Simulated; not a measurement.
Band offset of Si/InP (110) on AlAs by the potential line-up, from a (110) superlattice of 7 layers of Si and 7 of InP (both in the zinc blende type), in-plane lattice that of AlAs; the cell holds Si14In7P7. The bulk edges are those of Si and InP strained to the same in-plane lattice and relaxed along the normal, not of the unstrained crystals. Offsets are the edge of InP less that of Si.

Methods: PBE (plane waves to 420 eV, PAW); HSE06 (plane waves to 420 eV, PAW). Geometries and values that name no level are of the first. Scalar-relativistic, without spin–orbit coupling; PBE gaps are too small against experiment. Its k-point mesh 6×4×1, Fermi–Dirac width 0.01 eV. HSE06 ran on meshes of its own (5×4×5); its edges and gaps are taken over the mesh and over extra points off it, mostly where PBE has its edges.

```json
[
 {"quantity (eV)": "valence edge over the bulk's mean potential (HSE06)", "Si": "4.012", "InP": "3.427"},
 {"quantity (eV)": "conduction edge over the same (HSE06)", "Si": "4.870", "InP": "4.637"}
]
```

In the superlattice the mean electrostatic potential energy in InP lies +0.270 eV against that in Si (PBE).

Work out the offsets.

Valence: 3.427 − (4.012) + (+0.270) = -0.315 eV. Conduction: 4.637 − (4.870) + (+0.270) = +0.037 eV.
